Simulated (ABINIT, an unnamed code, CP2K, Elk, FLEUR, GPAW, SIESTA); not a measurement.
**One structure in several programs: ZnO (P6_3mc, 4 atoms in the cell)**

Self-consistent single point.

```
CELL_PARAMETERS angstrom
      3.23735     0.00000     0.00000
     -1.61868     2.80363     0.00000
      0.00000     0.00000     5.22206
ATOMIC_POSITIONS crystal
  Zn 0.66667 0.33333 0.50059
  Zn 0.33333 0.66667 0.00059
  O  0.66667 0.33333 0.87972
  O  0.33333 0.66667 0.37972
```

Shared settings, as the unnamed code writes them: kpoints.mp_grid.grid = 6 6 4; scf.occupations.method = fermi_dirac; scf.occupations.width = 0.0007 Ry. Potentials and cutoffs stand in the table.

| code | model | largest force (eV/Å) | gap on the mesh (eV) | cutoff |
|---|---|---|---|---|
| Elk | LDA (PW92), all-electron FP-LAPW, Elk's shipped species files, LAPW+lo basis | – | 0.735 | rgkmax 7.5 |
| CP2K | LDA (Pade form), GPW, DZVP-MOLOPT-PBE-GTH basis, GTH-PBE potentials (POTENTIAL_UZH) | 0.018 | 0.483 | grid 600 Ry |
| ABINIT | LDA (PW92), PAW (JTH v2.0 LDA PAW) | 0.000 | 0.723 | 60 Ry |
| unnamed code | LDA (PW92), PAW files made with PBE | 0.002 | 0.726 | default |
| SIESTA | LDA PW92, numerical atomic orbitals DZP, PseudoDojo LDA standard norm-conserving potentials (rewritten from UPF to PSML) | 0.025 | 1.120 | grid 400 Ry |
| GPAW | LDA (Perdew-Wang 92), GPAW PAW datasets LDA (gpaw-data 1.0.1) | 0.002 | 0.726 | 900 eV |
| FLEUR | LDA (Perdew-Zunger), all-electron FLAPW (FLEUR), scalar-relativistic valence | – | 0.742 | Kmax 4.7 1/bohr |

Size of the force on each atom (eV/Å): Sizes of forces hide their directions.

| code | Zn1 | Zn2 | O3 | O4 |
|---|---|---|---|---|
| CP2K | 0.009 | 0.010 | 0.018 | 0.018 |
| ABINIT | 0.000 | 0.000 | 0.000 | 0.000 |
| unnamed code | 0.002 | 0.002 | 0.002 | 0.002 |
| SIESTA | 0.025 | 0.025 | 0.019 | 0.019 |
| GPAW | 0.002 | 0.002 | 0.001 | 0.001 |

A dash marks a value that a program does not give, or that is left out as unsure.

Gaps are read on the mesh.

The spread over the programs that give each value: largest force within 0.025 eV/Å; gap on the mesh within 0.637 eV.

CP2K and SIESTA use small atom-centred bases, whose incompleteness enters pressures, forces and empty levels differently from a plane-wave cutoff. Elk and FLEUR treat all electrons, but the usual bases taken here (sphere radii, linearisation, local orbitals, empty states) were not tested for convergence, so the values are no reference for the others. In the gap, CP2K (by 0.242) and SIESTA (by 0.394) lie more than 0.12 eV from the median of the plane-wave programs.

The starting cell comes from a database of computed structures (which also holds hypothetical and non-ambient phases and stackings), without a prior relaxation at this level.

Keys are those of the unnamed code.
